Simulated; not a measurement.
## Worked sum: formation energy of MgSe (zinc blende, F-43m) from the elements

Subject: the formation energy of MgSe (zinc blende, F-43m) from the elements. Reaction: Se (P3₁21) + Mg (hcp) → MgSe (zinc blende). The sign is products less reactants. The value is per atom of the solid.

MgSe (zinc blende, F-43m), 2 atoms in the cell; this is a cell whose start was taken from, or built on, an entry of a structure database, and that this text hasn't matched to a measured one. Conventional cell: a = 5.915 Å, b = 5.915 Å, c = 5.915 Å, α = 90.00°, β = 90.00°, γ = 90.00°.

Method: PAW, neutral cells at 0 K with nuclei at rest, on structures from PBE+D3(BJ). The program runs with its PAW set soft_1. Other levels take these structures. The lattices are those relaxed with PBE+D3(BJ), so at other levels the solids can be strained. A dispersion term (D3(BJ), or D4 for r2SCAN) was computed beside these levels and is taken off wherever the name lacks it. Space groups of crystals are read within 0.01 Å.

Total energies of the cells in eV, at zero smearing width. They compare only within one column; the weights balance every element.

| cell | atoms | weight | r2SCAN |
|---|---|---|---|
| MgSe (zinc blende) | 2 | +3 | -7407.47412 |
| Se (P3₁21) | 3 | −1 | -16434.29075 |
| Mg (hcp) | 2 | −3/2 | -3852.80214 |

r2SCAN: 3 × (-7407.47412) − (-16434.29075) − 3/2 × (-3852.80214) = -8.928 eV; dividing by 6 atoms gives -1.49 eV/atom.

What follows from the r2SCAN value: A formula unit of MgSe has 2 atoms, so it forms with -1.4881 × 2 = -2.976 eV, or -287.1 kJ/mol at 96.485 kJ/mol per eV.
